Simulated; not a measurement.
**HfC: response to strain**

Consider HfC in the rock salt structure (space group Fm-3m, No. 225; a = 4.651 Å; relaxed with 0.1 eV smearing). Axes: x, y, z lie along the cube axes.

Strains are applied to the cell and any free atomic positions relax; under biaxial strain the out-of-plane vector relaxes too.

Calculations: PBE (plane waves to 420 eV, PAW, spin-orbit coupling left out).

Notes on the quantities. energy relative to the base: free energy F.

| biaxial strain, plane normal [111], relaxed out of plane (%) | energy relative to the base (meV/atom) |
|---|---|
| -2.5 | 26.9 |
| -2.08 | 18.5 |
| -1.67 | 11.8 |
| -1.25 | 6.6 |
| -0.83 | 2.9 |
| -0.42 | ? |
| 0 | 0.0 |

Fit ΔE = Aε² + Bε³ (ε in %) to the rows shown and predict the withheld row.

Least squares on the printed values gives A = 4.12 and B = -0.073 meV/atom (largest residual 0.0 meV/atom); this predicts 0.7 meV/atom, and the run gives 0.7 meV/atom, in agreement.

Stability against distortions was not tested. All final runs are without spin polarisation.

The program is a first-principles code.
